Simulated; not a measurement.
## A constructed model of the (100) surface of fcc Cu, a layer of Cr in place of the third plane (bottom of the slab: a bare face, its two planes held)

The numbers are results of PBE (plane waves to 420 eV, PAW), not measurements.

Slab: 6 atoms, 9.2 Å thick at the start (thin: gaps and levels are the slab's own); k 15x15x1, smearing 0.1 eV, dipole-corrected; 2 atoms held, the rest relaxed; held to the start's symmetry, so lower structures may exist; spin-polarised, no spin-orbit, no U. The starting moment vanished, but with one Cr atom a cell only ferromagnetic order within the Cr layer could be tried; antiferromagnetic order within it, which needs a larger cell, may lie lower. In PBE it is, or lies within 0.01 eV a 1x1 cell of, the lowest of the 2 structures of its composition computed so far; larger cells were not tried.

```yaml
work_function_of_the_top_face: 4.38 eV
energy_released_by_relaxation: 0.006 eV
magnetic_moment_of_the_cell: 0.00 μB
cost: roughly 8 core-minutes
```
